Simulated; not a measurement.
**TaC: strain tensor (xx, yy, zz, yz, xz, xy) = (+1.42, +0.10, +0.17, +0.88, +0.44, +0.03) %**

The parent structure is TaC in the rock salt structure (space group Fm-3m, No. 225; a = 4.4623 Å). Axes: x, y, z lie along the cube axes.

One thing is altered: the symmetric strain tensor [0.0142 0.0003 0.0044; 0.0003 0.0010 0.0087; 0.0044 0.0087 0.0017]; the atoms relax in the strained cell.

Level of theory: r2SCAN, PAW, cutoff 500 eV, no SOC. Settings: 18×18×18 k-points, 0.05 eV Fermi–Dirac smearing.

* **Volume per atom**: 11.29 Å³ (base 11.11 Å³)
* **Space group**: P-1 (No. 2) (base Fm-3m (No. 225))
* **Shortest interatomic distance**: 2.233 Å (base 2.231 Å)
* **Energy relative to the base (free energy F)**: +7.6 meV/atom
* **Pressure (mean of the normal stresses, compression positive)**: -5.4 GPa (base 0.0 GPa)
* **Band gap**: zero (base zero)
* **Stress (xx, yy, zz, yz, xz, xy; compression positive)**: (-9.9, -2.9, -3.2, -3.1, -1.5, -0.1) GPa (rough)

Cost of the whole job for the changed cell (relaxation, final SCF and bands): roughly 4 core-minutes.

Without a gap, meshes like the base's 18×18×18 leave anisotropic stresses uncertain by several tenths of a GPa, and small strain energies with them. No phonon test of stability was made. The final runs are not spin-polarised. An odd electron count without spin: TaC.
